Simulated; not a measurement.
An input (PBE, PAW, cutoff 420 eV, no spin-orbit coupling):

Input:
```yaml
crystal:
  lattice:
    - [3.6054998728, 0, 0]
    - [0, 3.6054998728, 0]
    - [1.8027499364, -1.8027499364, 2.6475300792]
  atoms:
    - { symbol: Mg, position: [0, 0, 0] }
    - { symbol: S, position: [0.5, 0.5, 0] }
basis: { ecutwfc: 420, ecutrho_ratio: 4, xc_grid: 2, fft_grid_basis: typed }
kpoints: { mp_grid: { grid: [11, 11, 11] } }
hamiltonian:
  xc: pbe
  dispersion: none
  pseudopotentials: { kind: paw }
scf: { occupations: { method: fermi_dirac, width: 0.05 } }
relax: { f_tol: 0.005, max_steps: 50, cell: { stress_tol: 0.01, fix: [a, b, gamma] } }
output: { forces: true, stress: true }
checkpoint: { write: state.ck, write_every: 1000 }
```

Problem. Which symmetry and how many k-points will the program report, and about how many plane waves at Γ?

Solution. Space group I4/mmm (ITA 139) with 16 operations, k-points 126 of 1331, and 661 plane waves at Γ.

Problem. And the final pressure?

Solution. 3.06 GPa (compression positive).

The cells carry an imposed strain or load. Whether these cells are dynamically stable was not tested. The cell was made from MgS in the rock salt structure (space group Fm-3m, No. 225) by this change: biaxial strain −2.50 %, plane normal [001], relaxed out of plane.
